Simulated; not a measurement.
The decay constant κ of evanescent states in the gap governs leakage through a thin film.

```yaml
crystal:
  lattice:
    - [4.33991, 0.00000, 0.00000]
    - [0.00000, 6.66291, 0.00000]
    - [2.16996, 0.00000, 1.25282]
  atoms:
    - { symbol: B, position: [0.00000, 0.75000, 0.00000] }
    - { symbol: B, position: [0.00000, 0.25000, 0.00000] }
    - { symbol: N, position: [0.33333, 0.25000, 0.00000] }
    - { symbol: N, position: [0.66667, 0.75000, 0.00000] }
```

The cell was relaxed by PBE-D3(BJ); by r2SCAN it stands under a pressure of -1.3 GPa.

Transport runs along the normal of the first two printed cell vectors, the (110) plane of the conventional cell.

The gap is the functional's own. No spin-orbit coupling. Mid-gap values are those at the computed energy nearest the middle.

Task: State the band gap and the smallest decay constant κ at mid-gap according to r2SCAN.

Result: Gap 4.20 eV on a 24×6×24 mesh; κ = 0.334 1/Å, at the zone centre.
